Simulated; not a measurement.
Functionals compared on the (111)A surface of zinc-blende GaAs, Ga-terminated, F on every top atom (bottom of the slab: 3 H on 4 bottom sites), in the program (plane waves, PAW). The structure was relaxed with PBE; the other rows are single points on it. Cutoff 420 eV (500 eV for r2SCAN).

Set-up: 39 atoms, 14.1 Å thick at the start with caps and adatoms; mesh 3x3x1; 0.025 eV smearing; dipole correction on; 8 atoms held, the rest relaxed; symmetry of the start imposed; spin-polarised, no spin-orbit, no U. The slab shows no gap on its mesh. The starting moment vanished. It is one candidate, not shown to be the stable structure of the face. These notes are the PBE run's. r2SCAN: The program's check for a lower electronic state was not made.

| functional | work function of the top face (eV) | rough cost of the single point |
|---|---|---|
| PBE | 8.79 | – |
| r2SCAN | … | very roughly 24 core-minutes |

Problem. Fill in the missing entries.

Solution. 
- r2SCAN, work function of the top face (eV): 9.19

The program is a first-principles code.
